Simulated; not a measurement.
Amorphous titania (Ti30O60), 90 atoms at 3.29 g/cm³, one PBE-relaxed geometry, zone centre. Methods: PBE, scalar-relativistic without spin-orbit coupling; r2SCAN, scalar-relativistic without spin-orbit coupling; HSE06, scalar-relativistic without spin-orbit coupling. Plane waves to 420 eV (r2SCAN 500 eV); exact exchange is cut at the cell's faces. At PBE the levels at the filled edge of the gap are localised (band-tail or defect states). All rungs ran without spin polarisation.

Preparation: random packing, a CHGNet melt and quench, and a DFT relaxation. O atoms were pushed apart under 1.9 Å during the dynamics, to hinder bonds among them. The hot cell started wider than the set density and was brought back towards it in steps. It is the lowest in DFT energy of 4 quenches. It is a model cell: composition and starting density were chosen by hand, and all elements were melted together. No dispersion term was used. A short ab initio anneal came between quench and relaxation. Its density started from a set value of 3.29 and ended at 3.29 g/cm³. Cooling (nominally 240 K/ps over its main leg) ran many orders faster than in experiment, which tends to leave more defects and strain. Values belong to this one cell and scatter from quench to quench. The volume was held where the preparation left it and the shape relaxed, at a PBE pressure of 1.9 GPa. Stress components on the final sampling reach 1.9 GPa.

The relaxation ran on the zone centre alone. At PBE the level gap is 2.76 eV on a 2×2×2 Γ-centred mesh, and the spacing at the zone centre alone 2.84 eV.

Q: What zone-centre spacing does r2SCAN give, roughly?

A: 3.17 eV (+0.33 eV against PBE).

Q: What zone-centre spacing does HSE06 give, roughly?

A: 4.33 eV (+1.49 eV against PBE).

The highest filled and the lowest empty state spread over these numbers of atoms (participation numbers): PBE: 16.0 and 17.2; r2SCAN: 11.7 and 15.4; HSE06: 10.2 and 17.1.
